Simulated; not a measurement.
Consider KCl in the rock salt structure (space group Fm-3m, No. 225; a = 6.381 Å). Axes: x, y, z lie along the cube axes.

One thing is altered: biaxial strain −3.00 %, plane normal [001], relaxed out of plane (Cartesian); in-plane vectors clamped, the third vector and the atoms free.

The values are results of an electronic-structure code, PBE, PAW, cutoff 420 eV, without spin-orbit coupling, not measurements.

### Question
Give the band edges at the high-symmetry points of the new zone, measured from its valence-band maximum.

### Answer
```json
[
 {"point": "Γ", "valence edge (eV)": "0.00", "conduction edge (eV)": "5.20"},
 {"point": "X", "valence edge (eV)": "-0.25", "conduction edge (eV)": "6.49"},
 {"point": "P", "valence edge (eV)": "-0.46", "conduction edge (eV)": "7.95"},
 {"point": "N", "valence edge (eV)": "-0.34", "conduction edge (eV)": "7.59"},
 {"point": "M", "valence edge (eV)": "-0.20", "conduction edge (eV)": "6.55"},
 {"point": "S", "valence edge (eV)": "-0.30", "conduction edge (eV)": "7.43"},
 {"point": "S₀", "valence edge (eV)": "-0.30", "conduction edge (eV)": "7.43"},
 {"point": "R", "valence edge (eV)": "-0.49", "conduction edge (eV)": "7.82"},
 {"point": "G", "valence edge (eV)": "-0.49", "conduction edge (eV)": "7.82"}
]
```

The gap is 5.20 eV, direct at Γ.

Stability against distortions was not tested. Labels are those of the standard path for the cell's own space group.
